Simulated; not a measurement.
Work function of faces of fcc Pd in PBE and in r2SCAN, in the program (plane waves, PAW). Symmetric slabs relaxed with PBE from ideal cuts in 1x1 cells (one cut of each face, run without magnetic moments; real faces may reconstruct in larger cells); r2SCAN values are single points on them, with the bulk at the same level. No spin-orbit coupling, no U.

```tsv
face	PBE (eV)	r2SCAN (eV)
(100)	5.08	5.07
(110)	4.75	4.73
(111)	5.21	5.20
(210)	4.74	4.73
(211)	5.00	4.98
(221)	4.96	4.95
(310)	4.83	?
(320)	4.73	4.71
```

### Question
Fit a straight line y = a·x + b by least squares to the 7 complete rows (x: PBE (eV); y: r2SCAN (eV)).

### Answer
the means are x̄ = 4.9243 and ȳ = 4.9100; Σ(x − x̄)² = 0.21497 and Σ(x − x̄)(y − ȳ) = 0.21790, so a = 1.014 and b = ȳ − a·x̄ = -0.081. The largest residual is 0.007.

### Question
What does the line predict for the withheld row, (310), and what did the calculation give?

### Answer
the line gives 4.81; the calculation gave 4.80, a miss of -0.01, of the size of the fitted rows' scatter and rounding.

The program is a code for electronic structure.
